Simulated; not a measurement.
Given:

```
CELL_PARAMETERS angstrom
      2.82107     0.00000     0.00000
     -1.41054     2.44312     0.00000
      0.00000     0.00000     4.76246
ATOMIC_POSITIONS crystal
  Ag 0.33333 0.66667 0.25000
  Ag 0.66667 0.33333 0.75000
```

Level of theory: PBEsol, DFPT electron-phonon coupling, linearised Boltzmann equation (plane waves, PAW, scalar-relativistic). Condition of this run: biaxial stress xx = yy = 3 GPa (compression positive) (the target of the relaxation). How the cell was made: relaxed with this functional, without spin-orbit coupling, then loaded as said.

### Question
Estimate the phonon-limited resistivity at 300 K, by direction if it differs.

### Answer
1.81 (x), 1.81 (y), 1.84 (z) μΩ·cm.

### Question
And the electrons' mean free path at that temperature?

### Answer
46 (x), 46 (y), 50 (z) nm, weighted by the current that each state carries. Wires not much wider than this gain resistivity from their walls.

A metal at this level (no band gap). Only scattering by harmonic phonons is included (no impurities, grain boundaries, electron-electron scattering or thermal expansion). Spin-orbit coupling is left out. Halving the electron mesh (36x36x20) moves the resistivity by up to 3 % at 300 K, the mean free path by up to 4 %. Smearing 0.20 eV; phonons on a 6x6x3 q mesh, which this run doesn't test.
